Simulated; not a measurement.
# By hand: surface energy of the TiO2(110) slab, the mean of its two faces

We look at the surface energy of the TiO2(110) slab, the mean of its two faces. Reaction: 6 TiO2 (rutile) → cell A.

A: a slab of TiO2 (rutile, P4₂/mnm) cut along (110), 18 atoms, rectangular cell of 2.96 × 6.57 Å (19.5 Å²), symmetry Pmmm, 9.0 Å thick under 16 Å of vacuum, in-plane vectors held at the crystal's; planes from bottom to top: (O | Ti2O2 | O) × 3; all atoms within 0.5 Å of the crystal's sites, so no reconstruction; spin state with PBE: run without spin.

Setting: static, neutral cells (PAW) whose structures rest at the PBE level. The program runs with its PAW set soft_1. Other levels take these structures. The lattices are those relaxed with PBE, so at other levels the solids can be strained, which adds to the spread. The slab is only three O–Ti2O2–O trilayers thick, and the surface energy of TiO2(110) swings between odd and even numbers of trilayers, so the results hold for this slab and aren't converged with thickness. A dispersion term (D3(BJ), or D4 for r2SCAN) was computed beside these levels and is taken off wherever the name lacks it.

Total energies of the cells in eV, at zero smearing width. They compare only within one column; the weights balance every element.

```tsv
cell	atoms	weight	PBE	r2SCAN+D4
A: TiO2(110) slab	18	+1	-21830.30862	-21876.45480
TiO2 (rutile)	6	−3	-7277.31975	-7293.03183
```

PBE: (-21830.30862) − 3 × (-7277.31975) = 1.6506 eV; dividing by 2 × 19.462 Å² and converting at 16.022 J/m² per eV/Å² gives 0.68 J/m².

r2SCAN+D4: (-21876.45480) − 3 × (-7293.03183) = 2.6407 eV; dividing by 2 × 19.462 Å² and converting at 16.022 J/m² per eV/Å² gives 1.09 J/m².
